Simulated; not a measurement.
**Surface dipole against coverage: Cl on bcc W (110)**

One Cl atom in each cell of a four-layer slab of bcc W (110), started at a threefold hollow site; the adatom and the upper two layers relax, with a dipole correction. Δφ is the change of the top face's work function against the clean slab's 4.81 eV. By the Helmholtz relation an adatom's dipole is μ = |Δφ|/(0.377 eV × n) in debye, for n adatoms per nm². In Topping's model neighbouring dipoles depolarise each other, so that 1/μ = (1 + 9α·n^(3/2))/μ0 is a line in x = n^(3/2). Method: PBE (plane waves to 420 eV, PAW). All cells sample the k points of the 1×1 cell's 12×12×1 mesh, with Fermi-Dirac smearing of 0.1 eV (energies taken to zero smearing), without spin polarisation or spin-orbit coupling.

| cell | x (nm⁻³) | 1/μ (1/D) | n (nm⁻²) | Δφ (eV) |
|---|---|---|---|---|
| 4×3 | 1.25 | 2.913 | 1.16 | -0.15 |
| 3×3 | 1.93 | 3.073 | 1.55 | -0.19 |
| 4×2 | 2.30 | 2.979 | 1.74 | -0.22 |
| 3×2 | 3.53 | 2.913 | 2.32 | -0.30 |
| 2×2 | 6.52 | 3.553 | 3.49 | -0.37 |
| 1×1 | 52.10 | ? | 13.95 | ? |

Q: Using a straight line, estimate the missing 1/μ at x = 52.10 from the other rows, showing the fit.

A: With u = x - 3.1, the rows have u = -1.8500, -1.1700, -0.8000, 0.4300, 3.4200. Means: u 0.0060000, 1/μ 3.0862. About the means, the sum of products is 1.9436 and the sum of squares of u is 17.313; the slope is their ratio. Least squares gives 1/μ = 3.0855 + 0.11227·u. Residuals (row less fit): 0.0352, 0.1189, -0.0167, -0.2208, 0.0835; standard error 0.1542 (degrees of freedom: 3). At x = 0 the line gives 1/μ0 = 2.737, so a lone adatom carries about 0.4 D, its positive end outward; slope over intercept is 9α, which puts α at roughly 4.6 Å³, a figure that hangs on Δφ's last digit. At the withheld row, u = 49.0000, so 1/μ = 3.0855 + 0.11227 × 49.0000 = 8.5867 1/D. The calculation gives 6.652 1/D, 1.9347 1/D below the prediction (51.7 % of the range of 1/μ in the table). The row lies outside the fitted rows, so this is an extrapolation.

The model takes a square or triangular net of point dipoles; the 4×2, 3×2 and 4×3 nets are stretched, and dense layers bond among themselves. Chains in 3×1 and 2×1 cells were run too and aren't shown. Only series are tabulated where Δφ keeps its sign and exceeds 0.12 eV, and the fitted rows scatter about the line by under a tenth of the table's range (standard error).

As a change of work function, the prediction is 0.377 × 13.95/8.587 = 0.61 eV in size, against 0.79 eV from the run.

Each row is one calculation, so residuals can be the form's limits or numerical noise.
